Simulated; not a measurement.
ZrSi2 (Cmcm, No. 63) was calculated with LDA (PAW).

Output (set-up and result lines):

```
Crystal: 6 atoms, lattice volume = 96.121 Å³
Basis set: ecut = 520 eV, 2605 PW (Γ), FFT grids on a1+a2, a2, a3, exchange–correlation on 60×120×60 points (8 copies of the dense FFT grid, shifted against one another)
Bands: 26, of which v1, the nominal top of the filled ones, is band 20 counted from 1 (19 counted from 0)
Symmetry: 8 space group operations
Space group: Cmcm (ITA 63), of the structure as read, at distance tolerance 4.6e-5 Å
k-points: 657 of 4096
Functional: x = slater, c = lda
SCF iter   1: F=—  HF=-10594.098896 eV  |F-HF|=—  |Δ(HF+E_count)|=         —  Δρ=5.72e-3  dr2=3.39e-2
SCF iter   2: F=—  HF=-10594.093771 eV  |F-HF|=—  |Δ(HF+E_count)|=   5.13e-3  Δρ=3.08e-3  dr2=9.82e-3
  ...
SCF iter   6: F=—  HF=-10594.091665 eV  |F-HF|=—  |Δ(HF+E_count)|=   2.44e-7  Δρ=4.45e-6  dr2=2.98e-8
SCF iter   7: F=-10594.091665 eV  HF=-10594.091665 eV  |F-HF|=1.33e-10  |Δ(HF+E_count)|=   4.60e-9  Δρ=6.28e-7  dr2=3.32e-10
SCF 1 converged in 7 iterations: F = -10594.091665 eV  dr2 = 3.32e-10
SCF converged after 7 iterations
Free energy (F): -10594.091665 eV
Internal energy: -10594.081163 eV  (E = F + TS)
E sigma→0 (E₀):  -10594.086414 eV
Fermi energy:    13.079810 eV
--- Forces (eV/Å), atoms counted from 1 ---
  atom   1  Zr     0.00000000     0.00134586     0.00000000
  atom   2  Zr    -0.00000000    -0.00134586    -0.00000000
  atom   3  Si     0.00000000    -0.00024557    -0.00000000
  atom   4  Si    -0.00000000     0.00024557     0.00000000
  atom   5  Si    -0.00000000    -0.00049820     0.00000000
  atom   6  Si     0.00000000     0.00049820    -0.00000000
--- Stress (GPa, compression-positive) ---
        0.004656      -0.000000       0.000000
       -0.000000      -0.004636       0.000000
        0.000000       0.000000       0.000103
  P = ⅓ Tr σ = 0.0000 GPa (0.000 kbar)
```

**Question.** Write an input file that produces this run.

**Answer.** This is not unique; one that fits is 
Input:
```yaml
crystal:
  lattice:
    - [1.8243130287, -7.2467881178, 0.0]
    - [1.8243130287, 7.2467881178, 0.0]
    - [0.0, 0.0, 3.6353284913]
  atoms:
    - { symbol: Zr, position: [0.6048077067, 0.3951922933, 0.25] }
    - { symbol: Zr, position: [0.3951922933, 0.6048077067, 0.75] }
    - { symbol: Si, position: [0.9462091339, 0.0537908661, 0.25] }
    - { symbol: Si, position: [0.0537908661, 0.9462091339, 0.75] }
    - { symbol: Si, position: [0.2498362129, 0.7501637871, 0.25] }
    - { symbol: Si, position: [0.7501637871, 0.2498362129, 0.75] }
basis:
  ecutwfc: 520
  ecutrho_ratio: 4
  xc_grid: 2
kpoints:
  mp_grid: { grid: [16, 16, 16] }
hamiltonian:
  xc: lda
  dispersion: none
  pseudopotentials: { kind: paw }
scf:
  occupations: { method: fermi_dirac, width: 0.05 }
  convergence: { dr2_threshold: 0.0000000006 }
output:
  forces: true
  stress: true
  eigenvalues: true
```

The PAW data were made under PBE.

Note: this is a single-point run at a fixed Cmcm structure. Its small forces and stress don't rule out a saddle point above a distorted cell.

Cost on a shared machine: roughly 70 core-seconds.
